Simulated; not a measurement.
Time series of an NVE run of MoSi2 (C11b type), cell Si36Mo18, started from the crystal, compressed and held at fixed volume [in the run: it stayed crystalline; density 6.36 g/cm³]. These are PBE (plane waves, PAW) values and carry that method's errors. Free energies are counted from the first row's. On the run's last frame a denser k-mesh moved the forces by 0.049 eV/Å rms, the static pressure by 0.14 GPa and the free energy by 3 meV/atom, which is about how far such values are converged.

```tsv
t (fs)	F − F0 (eV)	E_kin (eV)	P (GPa)
0.0	0.000	2.302	6.96
36.0	0.402	1.900	7.10
72.0	0.081	2.220	6.95
108.0	0.301	2.001	7.08
144.0	0.370	1.932	7.05
180.0	-0.187	2.488	6.86
216.0	0.616	1.687	7.12
252.0	-0.020	2.322	6.96
288.0	0.222	2.080	6.96
324.0	0.189	2.112	7.08
360.0	0.130	2.172	6.88
396.0	0.229	2.074	7.09
432.0	0.236	2.066	6.88
468.0	0.337	1.966	7.19
504.0	0.243	2.059	6.94
540.0	0.207	2.095	7.12
576.0	0.016	2.286	6.88
612.0	0.410	1.893	7.05
648.0	0.128	2.174	6.93
684.0	0.176	2.126	7.03
720.0	0.405	1.898	7.07
756.0	-0.074	2.375	6.97
792.0	0.393	1.910	7.10
828.0	0.080	2.222	6.92
864.0	0.367	1.936	7.03
900.0	-0.060	2.361	6.89
936.0	0.032	2.269	6.87
972.0	0.319	1.984	7.10
1008.0	0.043	2.259	6.97
1044.0	0.524	1.779	7.13
1080.0	-0.060	2.361	6.87
1116.0	0.575	1.729	7.12
1152.0	0.145	2.157	6.99
1188.0	0.353	1.949	7.04
1224.0	-0.029	2.330	6.93
1260.0	0.021	2.280	6.90
1296.0	0.117	2.184	6.97
1332.0	0.239	2.063	7.09
1368.0	0.023	2.278	6.87
1404.0	-0.053	2.354	6.91
1440.0	0.310	1.992	7.03
1476.0	0.274	2.029	7.05
1512.0	0.485	1.818	7.14
1548.0	0.243	2.060	6.97
1584.0	0.023	2.279	6.99
1620.0	0.361	1.942	7.02
1656.0	0.191	2.111	7.01
1692.0	0.494	1.808	7.10
1728.0	-0.142	2.442	6.89
1764.0	0.169	2.132	6.93
1800.0	0.274	2.028	7.15
1836.0	0.106	2.195	6.84
1872.0	0.258	2.044	7.07
1908.0	0.047	2.255	6.81
1944.0	0.314	1.989	7.17
1980.0	0.293	2.010	6.86
2016.0	0.354	1.949	7.26
2052.0	0.318	1.985	6.89
2088.0	0.144	2.158	7.21
2124.0	0.217	2.085	6.78
2160.0	0.186	2.116	7.28
2196.0	0.315	1.987	6.72
2232.0	-0.209	2.510	7.07
2268.0	0.496	1.807	6.89
2304.0	-0.055	2.357	7.14
2340.0	0.459	1.843	6.85
2376.0	0.055	2.247	7.20
2412.0	0.330	1.972	6.90
2448.0	0.157	2.145	7.09
2484.0	0.343	1.959	6.88
```

Estimate the mean temperature and pressure of the run and judge its energy conservation.

With 3N − 3 = 159 degrees of freedom, T = 2⟨E_kin⟩/((3N − 3)k_B) = 309 K over all steps; mean pressure 7.00 GPa; F + E_kin drifts by 0.00 meV/atom per ps, negligible against the kinetic energy.
